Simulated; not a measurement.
The starting structures come from a database of crystals and need not be the phases stable at ambient conditions.

Crystal: ZnS (P3m1, not sure to be the ambient phase, 16 atoms a cell, 19.5 Å³ an atom); both levels run on this one cell.

Complex bands along the normal of (001) by the program (plane waves, PAW, no spin-orbit coupling). r2SCAN gives a gap of 2.75 eV and a slowest mid-gap decay of 0.175 1/Å.

Q: What does PBE give on the same cell, and what does that do to the current through 2 nm?

A: Gap 2.19 eV, κ = 0.149 1/Å. The mid-gap transmission through 2 nm changes by exp(2 × 20 × (0.175 − 0.149)) = a factor of 2.8 against r2SCAN.

The program is a code for electronic structure.
